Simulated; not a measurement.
System: Li2O2 (P6₃/mmc, No. 194). Method: PBE-D4 (PAW).

Numerical settings: plane-wave cutoff 500 eV, scalar-relativistic PAW data made under PBE.

Computed at the level's own relaxed cell.

Problem. Give the computed volume per atom, lattice constant a and c axis length.

Solution. 
volume per atom: 8.12 Å³/atom
lattice constant a: 3.135 Å
c axis length: 7.626 Å

Note: the relaxation could not lower the start's symmetry, so the cell can be a saddle point above a distorted one.

Computing time: about 50 core-seconds (a rough figure).
